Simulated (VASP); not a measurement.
## TiN: transverse stress against strain

TiN (rock salt, Fm-3m, 9.528 Å³/atom and stress up to 0.02 GPa in the relaxed cell, cube axes along x, y and z) under an equal strain ε along x and y, with z held. r2SCAN in VASP (plane waves, PAW), 600 eV, 18×18×18 Γ-centred mesh, Methfessel-Paxton smearing 0.10 eV; ions are relaxed, or left where forces stay under 0.02 eV/Å, within the symmetry of each cell. Stress is positive for a compressed cell.

Here s stands for strain and y for stress zz.

| strain (%) | stress zz (GPa) |
|---|---|
| -3.00 | ? |
| -1.50 | 4.34 |
| -1.00 | 2.85 |
| -0.50 | 1.41 |
| 0.00 | 0.02 |
| 0.50 | -1.29 |
| 1.00 | -2.57 |
| 1.50 | -3.84 |

Q: Using a straight line, estimate the missing y at s = -3.00 from the other rows, showing the fit.

A: Means: s 0, y 0.131. About the means, the sum of products is -19.040 and the sum of squares of s is 7.0000; the slope is their ratio. Least squares gives y = 0.131 - 2.7200·s. Residuals (row less fit): 0.129, -0.001, -0.081, -0.111, -0.061, 0.019, 0.109; standard error 0.101 (degrees of freedom: 5). The slope gives the elastic constant 2C12 = about 270 GPa. At the withheld row, y = 0.131 - 2.7200 × (-3.0) = 8.291 GPa. The calculation gives 8.81 GPa, 0.519 GPa above the prediction (4.1 % of the range of y in the table). The row lies outside the fitted rows, so this is an extrapolation. From the scatter of the fitted rows alone, a prediction at this place has a standard error of 0.158 GPa, so the miss is 3.3 times that.

A polynomial of degree 2 through the 12 other runs of the series gives 8.91 there, so most of the miss is curvature that the fit leaves out. In a metal these values are sensitive to mesh and smearing; energies are taken to zero smearing, stresses follow the free energy. The runs aren't spin-polarised. For TiN: the electron count is odd and the run is not spin-polarised, which forces a metal. Rows are the converged runs of the series near zero and its far end, less any whose ions stayed unrelaxed beside relaxed ones; series whose fitted rows scatter by over a few per cent of the range, as at a crossing or softening among them, aren't shown in this form. Most that stay on the fit to the last digits aren't either.
